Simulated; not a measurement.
The reference is Rb$_{2}$LiRhF$_{6}$ (space group Fm-3m, No. 225; a = 8.202 Å; a cell from a computed database, its experimental status unchecked).

Level of theory: DFT with PBEsol, PAW potentials and a 420 eV plane-wave cutoff, scalar-relativistic without spin-orbit coupling.

Before the change:

| Property | Result |
|---|---|
| Volume per atom | 13.79 Å³ |

The change: full substitution Rb → H, giving a hypothetical crystal with H held on the Rb sites by the Fm-3m symmetry; the cell and the free coordinates are relaxed again within that symmetry.

Question: Predict the new volume per atom.

Answer: The volume per atom drops by 2.13 Å³ to 11.66 Å³.

The Rb compound was run without spin polarisation, the H crystal with it; the small cell can't hold many antiferromagnetic orders. Stability against distortions was not tested: symmetry keeps each H 2.74 Å from its nearest F atoms, so no H–F bonds can form, and a real compound would be expected to distort to make them. With H, the run ended with moments of about 0.66 μB on each H, opposite to 0.71 μB on Rh, and almost no total moment; another magnetic solution may exist. No Hubbard U is applied, and correlation can decide whether such a compound is a metal.
